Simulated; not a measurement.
System: O vacancy in wurtzite BeO (neutral cell). The step: one O atom jumps into the vacancy from a nearby O site; the atom moves 2.68 Å along (0.33, -0.33, 0.50) of the unit cell; the moving atom starts with neighbours 3 Be at 1.65, Be at 1.68 Å and ends with 3 Be at 1.65, Be at 1.67 Å. A PBE band (plane-wave PAW, the Γ point alone, 72 host sites, 47 SCF runs with any check of the saddle's order, static, no finite-size correction) gives a forward barrier of 4.66 eV. The saddle point's order was not checked, and it lies on a symmetry element of the cell, where a band can be held. The charge state is imposed; whether it is stable for some Fermi level was not computed. Forms of the defect that were not tried may lie lower.

Single points at the band's start and saddle point can refine it. Rough cost of one point, in units of the band's mean SCF on the same machine:

```csv
Level,Cost of one point
"PBE, a 2×2×2 k-point mesh shifted by half a step along c",about 8
"r2SCAN at 500 eV, the Γ point alone",about 5
```

Task: Which of these move the barrier by more than 0.1 eV, and how far does each move it?

Result: PBE, a 2×2×2 k-point mesh shifted by half a step along c: +0.19 eV; r2SCAN at 500 eV, the Γ point alone: +0.37 eV. Each functional is compared with PBE at the same k-points.

The program is a first-principles code.
